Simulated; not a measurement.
## Phonons of rock salt SnTe at temperature

Method: the stochastic self-consistent harmonic approximation in a 3×3×3 supercell, PBE functional, plane-wave PAW. At this level the gap is small or closed, and a narrow smearing was used. Spin-orbit coupling is not included. The cell is fixed at its relaxed static size. Melting and transitions to other phases are not modelled. An odd repeat of the supercell leaves out some zone-boundary points, where instabilities often lie. Frequencies in cm⁻¹ at q = (0.00, 0.00, 0.00) (fractions of the primitive reciprocal vectors), each column in ascending order, rows equal in every column written once; i marks an imaginary mode. The auxiliary (Gaussian) frequencies are positive by construction; the free-energy Hessian decides stability. At Γ the LO-TO splitting is left out.

```
harmonic  Gaussian 300 K  Hessian 300 K  Gaussian 600 K  Hessian 600 K
--------  --------------  -------------  --------------  -------------
33i                   46             37              61             47
```

The pressure at 300 K in this cell comes out as 0.84 ± 0.02 GPa and the pressure at 600 K in this cell comes out as 1.42 ± 0.02 GPa. The pressure near 300 K by path-integral sampling of the fitted surface is 0.94 GPa and the pressure near 600 K by path-integral sampling of the fitted surface is 1.63 GPa. The static pressure is 0.01 GPa. The largest statistical error of the Hessian column at 300 K comes out as 1.4 cm⁻¹ and the largest statistical error of the Hessian column at 600 K is 0.9 cm⁻¹.

Over all wave vectors of the supercell the softest harmonic mode is 33i cm⁻¹ at q = (0.00, 0.00, 0.00); the softest of the Hessian is 32 cm⁻¹ at q = (0.00, 0.33, 0.33) at 300 K (error under 1; the run's verdict: stable), 32 cm⁻¹ at q = (0.00, 0.33, 0.33) at 600 K (error under 1; the run's verdict: stable). A stable verdict is local, and a supercell this small can stiffen soft modes, so the symmetric phase can look stable where the real crystal is distorted.
